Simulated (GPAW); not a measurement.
Input and output of a self-consistent single point for SnSb (Fm-3m, 2 atoms in the cell) (GPAW).

Computed with PBEsol, GPAW PAW datasets PBEsol (made by gpaw-setup) (plane waves; GPAW).

The change in words: lattice scaled by 0.98. Reference geometry:
```
CELL_PARAMETERS angstrom
      0.00000     3.06931     3.06931
      3.06931     0.00000     3.06931
      3.06931     3.06931     0.00000
ATOMIC_POSITIONS crystal
  Sn 0.50000 0.50000 0.50000
  Sb 0.00000 0.00000 0.00000
```

Reference input (self-consistent single point, DFT PBEsol, plane waves, GPAW PAW datasets PBEsol (made by gpaw-setup)): mode = pw; ecut = 550 eV; xc = PBEsol; kpts = 12 12 12; mesh shift (steps) = 0 0 0; occupations.name = fermi-dirac; occupations.width = 0.1 eV; nbands = -6; symmetry.symmorphic = false; symmetry.tolerance = 0.0005; maxiter = 150. This run's input differs from it in these lines:

```diff
@@ -5,5 +5,5 @@
 atoms = Atoms(['Sn', 'Sb'],
-              cell=[[0.000000, 3.069310, 3.069310],
-                    [3.069310, 0.000000, 3.069310],
-                    [3.069310, 3.069310, 0.000000]],
+              cell=[[0.000000, 3.007924, 3.007924],
+                    [3.007924, 0.000000, 3.007924],
+                    [3.007924, 3.007924, 0.000000]],
               scaled_positions=[[0.500000, 0.500000, 0.500000],
```

Output (repeated stretches shortened):

```
     iter     time        total  log10-change:
                         energy   eigst   dens
iter:   1 --:--:--    -9.301092
iter:   2 --:--:--    -9.348183   -0.61  -1.72
iter:   3 --:--:--    -9.345476   -1.61  -1.72
iter:   4 --:--:--    -9.339458c  -2.31  -1.79
iter:   5 --:--:--    -9.347342c  -3.04  -2.22
iter:   6 --:--:--    -9.339069c  -3.04  -2.20
iter:   7 --:--:--    -9.339024c  -4.49  -3.17
iter:   8 --:--:--    -9.338890c  -5.09  -3.14
   [... 3 lines left out ...]
iter:  12 --:--:--    -9.338529c  -4.64  -3.30
iter:  13 --:--:--    -9.338233c  -4.46  -3.08
iter:  14 --:--:--    -9.338230c  -6.01  -3.73
iter:  15 --:--:--    -9.338234c  -6.18  -3.77
iter:  16 --:--:--    -9.338233c  -7.87c -3.79
iter:  17 --:--:--    -9.338230c  -6.75  -3.80
iter:  18 --:--:--    -9.338227c  -6.62  -3.79
iter:  19 --:--:--    -9.338222c  -7.60c -3.83
iter:  20 --:--:--    -9.338244c  -5.72  -3.86
iter:  21 --:--:--    -9.338243c  -6.95  -4.05c
iter:  22 --:--:--    -9.338241c  -7.74c -4.08c
Converged after 22 iterations.

Dipole moment: (-0.000000, -0.000000, -0.000000) |e|*Ang

Energy contributions relative to reference atoms: (reference = -344140.686807)

Kinetic:         +6.151173
Potential:       -5.702465
External:        +0.000000
XC:              -9.931347
Entropy (-ST):   -0.030612
Local:           +0.159704
SIC:             +0.000000
--------------------------
Free energy:     -9.353547
Extrapolated:    -9.338241

Showing only first 2 kpts
 Kpt  Band  Eigenvalues  Occupancy
  0    12      6.38071    1.99965
  0    13      6.38071    1.99965
  0    14      6.38071    1.99965
  0    15     11.95827    0.00000

  1    12      6.15289    1.99996
  1    13      6.15289    1.99996
  1    14      7.52845    0.11045
  1    15     10.56548    0.00000

Fermi level: 7.24450

No gap
No difference between direct/indirect transitions
Energy (eV): -9.338241

Forces in eV/Ang:
  0 Sn   -0.00000    0.00000    0.00000
  1 Sb    0.00000   -0.00000    0.00000

Stress tensor:
    -0.011309    -0.000000     0.000000
    -0.000000    -0.011309     0.000000
     0.000000     0.000000    -0.011309
Stress (GPa, Voigt): [-1.8119 -1.8119 -1.8119  0.      0.     -0.    ]
```

The run converged in 22 iterations. GPAW prints stress with tension positive. Against the reference run the free energy rises by 1.0 meV/atom and the pressure goes from -1.80 to 1.81 GPa.

The starting cell comes from a database of computed structures (which also holds hypothetical and non-ambient phases and stackings), without a prior relaxation at this level. For this run, on top of that: lattice scaled by 0.98.

Cost on one core of a shared machine: roughly 40 s.
